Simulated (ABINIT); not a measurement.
**Short convergence ladders for InSb (R3m, 2 atoms in the cell)**

```xyz
2
Lattice="0.0000 3.2303 3.2303 3.2303 0.0000 3.2303 3.2303 3.2303 0.0000" Properties=species:S:1:pos:R:3 pbc="T T T"
In     0.0289     0.0289     0.0289
Sb     1.6151     1.6151     1.6151
```

Base method: LDA (PW92), PAW (JTH v2.0 LDA PAW) (plane waves; ABINIT 10.0.3).

Base settings: pseudos = [In.LDA_PW-JTH.xml, Sb.LDA_PW-JTH.xml]; ecut = 544 eV; pawecutdg = 1088 eV; pawxcdev = 0; ixc = 7; occopt = 3; tsmear = 0.00036749 Ha; ngkpt = 3 3 3; nshiftk = 1; shiftk = 0 0 0.

The count of work is k-points × plane waves × bands × iterations; it is no time. 

**Shifted k-point meshes**

In this ladder: shiftk = 0.5 0.5 0.5.

Only quantities that move along the ladder and can be compared are tabulated.

| ngkpt | free energy less the last step's (meV/atom) | pressure (GPa) | largest difference of a force vector from the last step's (eV/Å) | count of work / last |
|---|---|---|---|---|
| 2 2 2 | 71.18 | -0.51 | 0.615 | 0.016 |
| 4 4 4 | 2.44 | -0.67 | 0.016 | 0.073 |
| 6 6 6 | 0.51 | -0.65 | 0.010 | 0.19 |
| 8 8 8 | 0.18 | -0.64 | 0.005 | 0.41 |
| 11 11 11 | 0.00 | -0.64 | 0.000 | 1.0 |

Coarsest ngkpt that holds the forces within 0.02 eV/Å of the last step, with all finer ones: 4 4 4, at 0.073 of the last step's count of work; the step before is off by 0.62 eV/Å.

Coarsest ngkpt that holds the pressure within 0.05 GPa of the last step, with all finer ones: 4 4 4, at 0.073 of the last step's count of work; the step before is off by 0.13 GPa.

Coarsest ngkpt that holds the free energy within 2 meV/atom of the last step, with all finer ones: 6 6 6, at 0.19 of the last step's count of work; the step before is off by 2.4 meV/atom.

**The k-point mesh at a smearing width of 0.3 eV**

In this ladder: tsmear = 0.0110248 Ha.

Only quantities that move along the ladder and can be compared are tabulated.

```tsv
ngkpt	free energy less the last step's (meV/atom)	pressure (GPa)	largest difference of a force vector from the last step's (eV/Å)	count of work / last
3 3 3	210.60	1.40	0.027	0.034
5 5 5	19.36	-0.13	0.008	0.11
7 7 7	2.17	-0.35	0.003	0.23
10 10 10	0.06	-0.39	0.000	0.61
12 12 12	0.00	-0.40	0.000	1.0
```

Coarsest ngkpt that holds the pressure within 1 GPa of the last step, with all finer ones: 5 5 5, at 0.11 of the last step's count of work; the step before is off by 1.8 GPa.

Coarsest ngkpt that holds the free energy within 1 meV/atom of the last step, with all finer ones: 10 10 10; the step before is off by 2.2 meV/atom.

Coarsest ngkpt that holds the forces within 0.005 eV/Å of the last step, with all finer ones: 7 7 7, at 0.23 of the last step's count of work; the step before is off by 0.008 eV/Å.

On the base run: the starting cell has typed, rounded lattice constants, without a prior relaxation at this level. Its lattice was rescaled by up to half a per cent. One atom was moved a little off its site on purpose. The run gives no clean gap (levels at the Fermi energy touch, overlap or are partly filled at this smearing), which alone does not show that the compound is a metal. Without a gap this mesh is coarse (it stands for a supercell whose shortest vector is 14 Å).
